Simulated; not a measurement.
**Amorphous Ti20O41Li2**

A CHGNet melt-quench gave the starting glass, which DFT then relaxed. O atoms were pushed apart under 1.9 Å during the dynamics, to hinder bonds among them. The hot cell started wider than the set density and was brought back towards it in steps. It is the lowest in DFT energy of 2 quenches. It is a model cell: composition and starting density were chosen by hand, and all elements were melted together. No dispersion term was used.

Methods: PBE, scalar-relativistic without spin-orbit coupling; r2SCAN, scalar-relativistic without spin-orbit coupling; HSE06, scalar-relativistic without spin-orbit coupling. Geometry, pressure, stress and energy are those of the PBE run. Its sampling: a 2×2×2 Γ-centred mesh; Fermi-Dirac width 0.02 eV; no spin polarisation. Other functionals are single points at the zone centre (r2SCAN at 500 eV; exact exchange cut at the cell's faces), free to take moments where seeds were set. At PBE the levels at the empty edge of the gap are localised (band-tail or defect states).

```yaml
number_of_atoms_in_the_cell: 63
Density (held, not predicted): 3.56 g/cm^3
volume_per_atom: 12.06 Å³
Pressure on a 2×2×2 Γ-centred mesh: 3.16 GPa
Largest force and stress component on that mesh (the relaxation ran on the zone centre alone): 0.18 eV/Å and 3.2 GPa
Energy relative to anatase TiO2 + Li2O (Fm-3m) (lowest mix at this level among the phases computed, not always the ambient ones): 86 meV/atom
Level gap on a 2×2×2 Γ-centred mesh (PBE): 2.68 eV
Level gap at the zone centre (PBE): 2.69 eV
Level gap at the zone centre (r2SCAN): 3.04 eV
Level gap at the zone centre (HSE06): 4.26 eV
```

Cut-offs for bonds: Ti-Ti 3.12 Å, Ti-O 2.52 Å, Ti-Li 2.99 Å, O-O 1.58 Å, O-Li 2.33 Å, Li-Li 2.86 Å. Two cations that share two anions don't count as bonded, nor two that share one unless they lie closer than Ti-Ti 3.04 Å, Ti-Li 2.91 Å, Li-Li 2.78 Å.

```yaml
Mean coordination of Ti by anions: 5.35 (3 with 4, 7 with 5, 10 with 6)
Mean coordination of O: 2.83 (12 with 2, 24 with 3, 5 with 4)
Mean coordination of Li by anions: 4.50 (1 with 4, 1 with 5)
Mean Ti-O bond: 1.947 Å (spread 0.129 Å, 107 counted)
Mean O-Li bond: 2.096 Å (spread 0.143 Å, 9 counted)
```

Its density started from a set value of 3.56 g/cm³. The simulated quench (nominally 300 K/ps over its main leg) is rapid and tends to freeze in more defects than a deposited or slowly cooled glass has. A cell of this size samples the disorder only roughly. The volume was held where the preparation left it and the shape relaxed, at a PBE pressure of 3.2 GPa. Stress components on the final sampling reach 3.2 GPa. On a 2×2×2 Γ-centred mesh force components of up to 0.18 eV/Å stay, since the relaxation ran on the zone centre alone.
